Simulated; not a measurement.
# BP: response to strain

Start from BP in the zinc blende structure (space group F-43m, No. 216; a = 4.491 Å). Axes: x, y, z lie along the cube axes.

Strains are applied to the cell and any free atomic positions relax; under biaxial strain the out-of-plane vector relaxes too.

Level of theory: LDA (plane waves to 420 eV, PAW, no SOC).

Candidates:
(a) biaxial strain +1.67 %, plane normal [111], relaxed out of plane
(b) biaxial strain −1.25 %, plane normal [111], relaxed out of plane
(c) biaxial strain +2.50 %, plane normal [111], relaxed out of plane
(d) biaxial strain −2.08 %, plane normal [111], relaxed out of plane

Notes on the quantities. energy relative to the base: free energy F.

Task: Order them by energy relative to the base, lowest first.

Result: (b) biaxial strain −1.25 %, plane normal [111], relaxed out of plane (+5.3 meV/atom), (a) biaxial strain +1.67 %, plane normal [111], relaxed out of plane (+9.0 meV/atom), (d) biaxial strain −2.08 %, plane normal [111], relaxed out of plane (+15 meV/atom), (c) biaxial strain +2.50 %, plane normal [111], relaxed out of plane (+20 meV/atom)

Whether these cells are dynamically stable was not tested.

The program is a quantum-chemistry and plane-wave code.
